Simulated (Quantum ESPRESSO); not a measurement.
Several settings converged on InN (P6_3mc, 4 atoms in the cell)

```
CELL_PARAMETERS angstrom
      1.76115    -3.05040     0.00000
      1.76115     3.05040     0.00000
      0.00000     0.00000     5.67150
ATOMIC_POSITIONS crystal
  In 0.66667 0.33333 0.50000
  In 0.33333 0.66667 0.00000
  N  0.66667 0.33333 0.87900
  N  0.33333 0.66667 0.37900
```

Base method: PBE, GBRV 1.5 ultrasoft (PBE) pseudopotentials (plane waves; Quantum ESPRESSO).

Base settings: ecutwfc = 40 Ry; ecutrho = 200 Ry; occupations = smearing; smearing = fd; degauss = 0.0036749 Ry; potentials = {In: in_pbe_v1.4.uspp.F.UPF, N: n_pbe_v1.2.uspp.F.UPF}; K_POINTS = automatic 6 6 3 0 0 0; conv_thr = 1e-10 Ry; mixing_beta = 0.3.

**Zone-centre phonons against the cutoff**

In this ladder: ph.x.tr2_ph = 1e-14; ph.x.fildyn = dyn.G; dynmat.x.fildyn = dyn.G; dynmat.x.asr = simple. Moved along: ecutrho.

The mesh stays at the base's, so the ladder's end is converged at best in this setting alone.

Frequencies are those of the unrelaxed cell, without the LO-TO term of polar crystals.

Only quantities that move along the ladder and can be compared are tabulated.

| ecutwfc | highest zone-centre frequency (cm⁻¹) | lowest optical frequency (cm⁻¹) |
|---|---|---|
| 20 Ry | 615.0 | 96.2 |
| 28 Ry | 586.7 | 80.9 |
| 40 Ry | 579.3 | 80.3 |
| 60 Ry | 579.3 | 80.0 |

Coarsest ecutwfc that holds the lowest optical frequency within 10 cm⁻¹ of the last step, with all finer ones: 28 Ry; the step before is off by 16 cm⁻¹.

Coarsest ecutwfc that holds the highest zone-centre frequency within 5 cm⁻¹ of the last step, with all finer ones: 40 Ry; the step before is off by 7.4 cm⁻¹.

**Zone-centre phonons against the mesh**

In this ladder: ph.x.tr2_ph = 1e-14; ph.x.fildyn = dyn.G; dynmat.x.fildyn = dyn.G; dynmat.x.asr = simple.

Frequencies are those of the unrelaxed cell, without the LO-TO term of polar crystals.

Only quantities that move along the ladder and can be compared are tabulated.

| K_POINTS | highest zone-centre frequency (cm⁻¹) |
|---|---|
| automatic 3 3 2 0 0 0 | 568.6 |
| automatic 5 5 3 0 0 0 | 579.0 |
| automatic 7 7 4 0 0 0 | 579.3 |
| automatic 8 8 5 0 0 0 | 579.4 |

Coarsest K_POINTS that holds the highest zone-centre frequency within 2 cm⁻¹ of the last step, with all finer ones: automatic 5 5 3 0 0 0; the step before is off by 11 cm⁻¹.

**The force threshold of a relaxation**

On InN (P3m1, 4 atoms in the cell): one atom moved by 0.15 angstrom.

In this ladder: calculation = relax; tprnfor = default; tstress = default.

The mesh stays at the base's, so the ladder's end is converged at best in this setting alone.

Only quantities that move along the ladder and can be compared are tabulated.

| forc_conv_thr | largest force left (eV/Å) | relaxation steps |
|---|---|---|
| 0.0078 Ry/bohr | 0.0694 | 4 |
| 0.0019 Ry/bohr | 0.0267 | 5 |
| 0.00078 Ry/bohr | 0.0066 | 6 |
| 3.9e-05 Ry/bohr | 0.0004 | 9 |

Coarsest forc_conv_thr that holds the largest force left within 0.02 eV/Å of the last step, with all finer ones: 0.00078 Ry/bohr; the step before is off by 0.026 eV/Å.

On the base run: the starting cell has typed, rounded lattice constants, without a prior relaxation at this level. Its lattice was rescaled by up to half a per cent. In the base run, with a pressure of about 6 GPa the cell is away from its equilibrium volume at this level. The run gives no clean gap (levels at the Fermi energy touch, overlap or are partly filled at this smearing), which alone does not show that the compound is a metal. Without a gap this mesh is coarse (it stands for a supercell whose shortest vector is 17 Å).
